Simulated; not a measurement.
Step 1 of the relaxation of Sn on the Si site + C vacancy in 4H silicon carbide, charge +2: positions (Å) and forces (eV/Å). Calculation: PBE, PAW (plane waves to 420 eV). 2×2×2 shifted k-points, no spin polarisation. The relaxation began from the geometry relaxed at the charge before, with small random moves.

```
95
Lattice="9.2823 0.0000 0.0000 0.0000 10.7182 0.0000 0.0000 0.0000 10.1293" Properties=species:S:1:pos:R:3:forces:R:3 pbc="T T T"
Sn    -0.0201    -0.1015     5.6313    0.3735    1.1244   -2.8546
Si     0.0048    -0.0033    10.1191   -0.3087    0.2738    0.5483
Si     0.0215     1.7936     2.5974   -0.4655   -0.4795   -1.0484
Si     0.0224     3.5751     7.6226   -0.4026    1.0136   -0.1127
Si     1.6033     1.0003     7.6054    1.9282    0.3002    0.3640
Si     1.5847     2.7192     5.0626   -0.1388    0.0649   -0.3472
Si     1.5487     2.6798    10.1389   -0.0922    0.3243   -0.0301
Si     1.5500     4.4575     2.5315    0.1640    0.3612   -0.1535
C      0.0059    -0.0065     1.9039    0.1468    0.0494    0.7245
C      0.0162     1.8793     4.4793   -0.1076   -0.1203    0.6801
C      0.0052     3.5666     9.4989    0.0584   -0.1660    0.2367
C      1.5463     0.8795     9.4614   -0.4081    0.3350    0.0681
C      1.5498     2.6700     1.9057    0.0495   -0.1363    0.0920
C      1.5584     2.7506     6.9317   -0.3681   -0.9130    0.5003
C      1.5598     4.4929     4.4318   -0.0945   -0.2565    0.0351
Si    -0.0004     5.3651     5.0592    0.1148   -0.2394    0.1574
Si     0.0039     5.3586    10.1302   -0.0863   -0.0997    0.1387
Si     0.0028     7.1373     2.5312    0.0662    0.0447    0.1613
Si    -0.0049     8.8106     7.4685    0.4776   -1.8618    2.5617
Si     1.5756     6.2104     7.5960   -0.5521   -0.8187    0.4639
Si     1.6023     8.0265     5.0445   -0.2473   -2.0895   -0.0174
Si     1.5395     8.0321    10.1104    0.4781    0.1640    0.1926
Si     1.5783     9.8233     2.5740   -0.7546   -0.2121   -1.2185
C      0.0015     5.3554     1.9025    0.0702   -0.1245   -0.0777
C      0.0022     5.3576     6.9560    0.0481   -0.1776    0.2182
C      0.0182     7.1339     4.4662   -0.2807    0.7035   -0.5830
C      0.0054     8.9726     9.4568   -0.1153   -0.5317   -1.0739
C      1.5452     6.2424     9.5007    0.0340    0.1104   -0.2232
C      1.5481     8.0339     1.8907   -0.1070    0.2093    0.1064
C      1.6156     7.9270     6.9314   -0.8891    1.8640   -0.2780
C      1.6795     9.7167     4.4361   -0.6395    1.0398    0.5195
Si     3.1190    -0.0528     5.0603    0.3512    1.3904    0.0136
Si     3.0957     0.0016    10.1246    0.2584   -0.6357   -0.0522
Si     3.0946     1.7727     2.5359    0.1940    0.3100    0.2650
Si     3.1237     3.5845     7.6026    0.3341   -0.1211    0.4050
Si     4.6450     0.8763     7.6000   -0.2419    1.0563    0.8118
Si     4.6412     2.6613     5.0692    0.2090   -0.0931   -0.3136
Si     4.6465     2.6688    10.1382   -0.0608    0.1777    0.0242
Si     4.6446     4.4506     2.5363    0.0091    0.1484   -0.2116
C      3.0898     0.0000     1.8934    0.0431    0.0110    0.1123
C      3.1229     0.0220     6.9441   -1.3862   -1.0478    0.1190
C      3.0769     1.7704     4.4738    0.3974   -0.3847   -0.6320
C      3.1016     3.5689     9.5000   -0.1401   -0.2055   -0.0313
C      4.6382     0.8896     9.5013    0.0224   -0.0543   -0.1081
C      4.6465     2.6698     1.8978   -0.1019   -0.1573    0.1684
C      4.6453     2.6603     6.9606    0.0058   -0.0729    0.0714
C      4.6458     4.4336     4.4356   -0.0866    0.1611    0.1442
Si     3.1120     5.3502     5.0681    0.1343   -0.1816   -0.2801
Si     3.0944     5.3520    10.1288    0.2134    0.1945    0.1726
Si     3.0937     7.1423     2.5277    0.1969   -0.3549   -0.3065
Si     3.0681     8.8968     7.5870    0.9702    0.6458    0.5570
Si     4.6427     6.2643     7.5972    0.0617   -0.1307    0.2948
Si     4.6457     8.0422     5.0516   -0.0883   -0.3358   -0.0099
Si     4.6421     8.0346    10.1232    0.0296    0.0712    0.0369
Si     4.6386     9.8223     2.5349    0.1914   -0.1077   -0.5113
C      3.1019     5.3475     1.8919   -0.1124    0.0313    0.0929
C      3.1215     5.3425     6.9638   -0.1754    0.2083   -0.1781
C      3.1222     7.1088     4.4247    0.0072    0.4003    0.0599
C      3.0925     8.9315     9.4901   -0.1729   -0.0229   -0.0425
C      4.6461     6.2570     9.4964   -0.1495   -0.1383   -0.0611
C      4.6429     8.0323     1.8919   -0.0835    0.2417    0.0881
C      4.6461     8.0487     6.9591   -0.1323   -0.1029   -0.3881
C      4.6387     9.8239     4.4286    0.5105   -0.0393    0.0972
Si     6.2005     0.0048     5.0490   -1.5536    0.6934    0.3613
Si     6.1896    -0.0053    10.1298   -0.4176   -0.4813    0.1216
Si     6.1955     1.7795     2.5321    0.0468    0.1596   -0.1899
Si     6.1642     3.5766     7.6013   -0.6686    0.4343    0.7711
Si     7.6644     0.9950     7.5867   -1.5082    0.4227    1.6497
Si     7.7358     2.7314     5.0898   -0.3065   -0.1268   -0.4831
Si     7.7346     2.6804    10.1383    0.1233    0.5784    0.1878
Si     7.7368     4.4671     2.5331   -0.1309   -0.0275   -0.1915
C      6.1956    -0.0008     1.8963   -0.0275   -0.1051    0.2462
C      6.1644     0.0166     6.9899    1.2987   -0.8460   -1.1706
C      6.2254     1.7887     4.4224   -0.3144   -0.0509    0.6350
C      6.1818     3.5685     9.5096    0.1101   -0.0457   -0.1933
C      7.7137     0.9059     9.5157    0.9330   -0.3016   -1.0982
C      7.7431     2.6691     1.9025    0.1848    0.0293    0.2466
C      7.7087     2.7647     6.9950    1.0990   -1.1462   -0.7779
C      7.7237     4.4879     4.4383    0.2323    0.0104   -0.0200
Si     6.1744     5.3527     5.0615   -0.1857   -0.2975   -0.0537
Si     6.1842     5.3555    10.1346   -0.0630    0.0269    0.0085
Si     6.1861     7.1430     2.5218   -0.0201   -0.2588   -0.3453
Si     6.2040     8.8998     7.5649   -0.4308    0.3662    1.0958
Si     7.7157     6.2144     7.6017    0.4398   -0.9129    0.4310
Si     7.6838     7.9733     5.0424    0.5232   -0.1680   -0.3151
Si     7.7470     8.0342    10.1126   -0.4973    0.1115    0.0356
Si     7.7267     9.8217     2.5926    0.3802   -0.0216   -1.7637
C      6.1890     5.3531     1.8891   -0.0272   -0.0012    0.2580
C      6.1641     5.3506     6.9634    0.2455    0.0953   -0.2223
C      6.1633     7.1123     4.4188   -0.0318    0.1640    0.0487
C      6.1900     8.9345     9.4941    0.2385   -0.1558   -0.3293
C      7.7346     6.2351     9.5004    0.1010    0.2686   -0.1274
C      7.7435     8.0302     1.8834    0.0481    0.3033    0.4482
C      7.7103     7.9382     6.9360   -0.0343    1.5935   -0.4120
C      7.5990     9.7684     4.4340    1.0540   -0.9281    0.9898
```

The cell's energy here lies 1.89 eV above the relaxed end, reached after 6 steps.
